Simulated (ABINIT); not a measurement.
## A self-consistent single point of Hf2Hg (I4/mmm, 3 atoms in the cell) with ABINIT

Method of the run: LDA (PW92), norm-conserving pseudopotentials (PseudoDojo nc-sr-04 LDA standard) (plane waves; ABINIT 10.0.3).

Input:

```
# Hf2Hg, PseudoDojo nc-sr-04 LDA standard
pp_dirpath "./"
pseudos "Hf.upf, Hg.upf"
acell 3*1.0
rprim
        -3.1200398770    3.1200398770   10.8712580237
         3.1200398770   -3.1200398770   10.8712580237
         3.1200398770    3.1200398770  -10.8712580237
natom 3
ntypat 2
znucl 72 80
typat 1 1 2
xcart
         0.0000000000   -0.0000000000    7.6596523801
         0.0000000000   -0.0000000000    3.8459916199
         0.0000000000    0.0000000000    0.0000000000
      Angstrom
ecut 60 Ry
occopt 7
tsmear 0.05 eV
nband 29
kptopt 1
ngkpt 10 10 10
nshiftk 1
shiftk 0 0 0
nstep 60
tolvrs 1.0e-10
prtwf 0
prtden 0
```

Output (repeated stretches shortened):

```
 Symmetries : space group I4/m m m (#139); Bravais tI (body-center tetrag.)

 -outvars: echo values of preprocessed input variables --------
            acell      1.0000000000E+00  1.0000000000E+00  1.0000000000E+00 Bohr
             ecut      3.00000000E+01 Hartree
              ixc       -1012
         kptrlatt       10    0    0      0   10    0      0    0   10
          kptrlen      6.24007975E+01
            natom           3
            nband          29
            ngfft          60      60      60
             nkpt         102
            nstep          60
             nsym          16
           ntypat           2
           occopt           7
            rprim     -3.1200398770E+00  3.1200398770E+00  1.0871258024E+01
                       3.1200398770E+00 -3.1200398770E+00  1.0871258024E+01
                       3.1200398770E+00  3.1200398770E+00 -1.0871258024E+01
          spgroup         139
           tolvrs      1.00000000E-10
           tsmear      1.83746627E-03 Hartree
            typat      1  1  2
             xred      6.6573000072E-01  6.6573000072E-01  0.0000000000E+00
                       3.3426999928E-01  3.3426999928E-01  0.0000000000E+00
                       0.0000000000E+00  0.0000000000E+00  0.0000000000E+00
            znucl       72.00000   80.00000

== DATASET  1 ==================================================================

 Real(R)+Recip(G) space primitive vectors, cartesian coordinates (Bohr,Bohr^-1):
 R(1)= -3.1200399  3.1200399 10.8712580  G(1)=  0.0000000  0.1602544  0.0459928
 R(2)=  3.1200399 -3.1200399 10.8712580  G(2)=  0.1602544  0.0000000  0.0459928
 R(3)=  3.1200399  3.1200399-10.8712580  G(3)=  0.1602544  0.1602544  0.0000000
 Unit cell volume ucvol=  4.2331152E+02 bohr^3
 Angles (23,13,12)=  1.49155623E+02  1.49155623E+02  4.41822867E+01 degrees

 getcut: wavevector=  0.0000  0.0000  0.0000  ngfft=  60  60  60
         ecut(hartree)=     30.000   => boxcut(ratio)=   2.07467

12 -1012 3 -1 1618                            pspcod,pspxc,lmax,lloc,mmax
     nproj     2     2     2     2

12 -1012 3 -1 1232                            pspcod,pspxc,lmax,lloc,mmax
     nproj     2     2     2     1

   3.27566799E+03                                ecore*ucvol(ha*bohr**3)

_setup2: Arith. and geom. avg. npw (full set) are    3321.941    3321.931

--- !BeginCycle
solver: {iscf: 7, nstep: 60, nline: 4, wfoptalg: 0, }
tolerances: {tolvrs: 1.00E-10, }
...

     iter   Etot(hartree)      deltaE(h)  residm     vres2
 ETOT  1  -279.32816376900    -2.793E+02 1.686E-01 5.991E+03
 ETOT  2  -279.58936055902    -2.612E-01 8.861E-02 1.230E+03
 ETOT  3  -279.63650935569    -4.715E-02 5.436E-03 1.136E+01
 ETOT  4  -279.63770082845    -1.191E-03 4.090E-03 3.436E-01
 ETOT  5  -279.63772331204    -2.248E-05 1.266E-03 1.553E-03
 ETOT  6  -279.63772342600    -1.140E-07 1.061E-03 2.328E-04
 ETOT  7  -279.63772343360    -7.606E-09 6.773E-04 9.979E-07
 ETOT  8  -279.63772343365    -4.923E-11 7.632E-04 4.642E-08
 ETOT  9  -279.63772343364     8.697E-12 4.737E-04 9.468E-11

 At SCF step    9       vres2   =  9.47E-11 < tolvrs=  1.00E-10 =>converged.

 Cartesian components of stress tensor (hartree/bohr^3)
  sigma(1 1)=  1.66580525E-04  sigma(3 2)=  0.00000000E+00
  sigma(2 2)=  1.66580525E-04  sigma(3 1)=  0.00000000E+00
  sigma(3 3)=  1.51543956E-04  sigma(2 1)=  0.00000000E+00

 ----iterations are completed or convergence reached----

 reduced coordinates (array xred) for    3 atoms
       0.665730000723      0.665730000723      0.000000000000
       0.334269999277      0.334269999277      0.000000000000
       0.000000000000      0.000000000000      0.000000000000
 cartesian forces (eV/Angstrom) at end:
    1     -0.00000000000000    -0.00000000000000     0.01659405218070
    2      0.00000000000000     0.00000000000000    -0.01659405218070
    3     -0.00000000000000    -0.00000000000000    -0.00000000000000
 frms,max,avg= 7.8225112E-03 1.6594052E-02   0.000E+00  0.000E+00  0.000E+00 e/A
 length scales=  1.000000000000  1.000000000000  1.000000000000 bohr
              =  0.529177208590  0.529177208590  0.529177208590 angstroms
 Fermi (or HOMO) energy (hartree) =   0.41861   Average Vxc (hartree)=  -0.45943
 Eigenvalues (hartree) for nkpt= 102  k points:
 kpt#   1, nband= 29, wtk=  0.00100, kpt=  0.0000  0.0000  0.0000 (reduced coord)
  -3.84523   -1.94062   -1.94062   -1.94033   -1.86520   -1.86261   -0.72191   -0.71078
  -0.71078   -0.70503   -0.70098   -0.70098    0.08134    0.11208    0.12479    0.14413
   0.14413    0.15434    0.27359    0.33350    0.34584    0.45056    0.48229    0.48229
   0.48804    0.51327    0.51327    0.53122    0.53667
      occupation numbers for kpt#   1
   2.00000    2.00000    2.00000    2.00000    2.00000    2.00000    2.00000    2.00000
   2.00000    2.00000    2.00000    2.00000    2.00000    2.00000    2.00000    2.00000
   2.00000    2.00000    2.00000    2.00000    2.00000    0.00000    0.00000    0.00000
   0.00000    0.00000    0.00000    0.00000    0.00000
 prteigrs : prtvol=0 or 1, do not print more k-points.

--- !EnergyTerms
comment             : Components of total free energy in Hartree
kinetic             :  7.63771183724576E+01
hartree             :  5.58540029671083E+01
xc                  : -5.57345818565877E+01
Ewald energy        : -1.83563238018706E+02
psp_core            :  7.73819718839184E+00
local_psp           : -1.91279269296013E+02
non_local_psp       :  1.09701673728671E+01
internal            : -2.79637603270482E+02
'-kT*entropy'       : -1.20163160477106E-04
total_energy        : -2.79637723433643E+02
total_energy_eV     : -7.60932943408937E+03
band_energy         : -3.07948381210965E+01
...

-Cartesian components of stress tensor (GPa)         [Pressure= -4.7535E+00 GPa]
- sigma(1 1)=  4.90096743E+00  sigma(3 2)=  0.00000000E+00
- sigma(2 2)=  4.90096743E+00  sigma(3 1)=  0.00000000E+00
- sigma(3 3)=  4.45857638E+00  sigma(2 1)=  0.00000000E+00

 Calculation completed.
```

The run converged in 9 iterations.

The starting cell comes from a database of computed structures (which also holds hypothetical and non-ambient phases and stackings), without a prior relaxation at this level. Its lattice was rescaled by a random factor within 2.5 % of one. With a pressure of about -5 GPa the cell is away from its equilibrium volume at this level.

Cost on one core of a shared machine: roughly 20 min.
